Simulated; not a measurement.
The starting structures come from a database of crystals and need not be the phases stable at ambient conditions.

Crystal: Cd(HO)₂ (P-3m1, not sure to be the ambient phase, 5 atoms a cell, 10.0 Å³ an atom, -2 GPa at this level); both levels run on this one cell.

Complex bands along the normal of (001) by the program (plane waves, PAW, no spin-orbit coupling). r2SCAN gives a gap of 2.22 eV and a slowest mid-gap decay of 0.339 1/Å.

Q: What does PBE give on the same cell, and what does that do to the current through 2 nm?

A: Gap 1.70 eV, κ = 0.303 1/Å. The mid-gap transmission through 2 nm changes by exp(2 × 20 × (0.339 − 0.303)) = a factor of 4.2 against r2SCAN.

The program is a first-principles code.
